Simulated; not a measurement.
## Element substitutions in Sn

The reference is Sn (space group I4_1/amd, No. 141; a = 5.9470 Å, c = 3.2123 Å).

Each row replaces one element on all its sites; cell and atoms are relaxed.

Computed with PBE (PAW, spin-orbit coupling left out).

Candidates:
(a) Sn → Mo
(b) Sn → Si
(c) Sn → Pb

For the base:

| Quantity | Result |
|---|---|
| Lattice parameter a | 5.947 Å |

Task: Order them by lattice parameter a, highest first.

Result: (c) Sn → Pb (6.288 Å), (a) Sn → Mo (5.059 Å), (b) Sn → Si (4.810 Å)

Stability against distortions was not tested. As relaxed here, Mo and Pb are hypothetical phases, not in the database extracts checked. For Si in this form, whether it has been made was not checked. The final runs are not spin-polarised. This is not the structure that Si has at room temperature and ambient pressure.
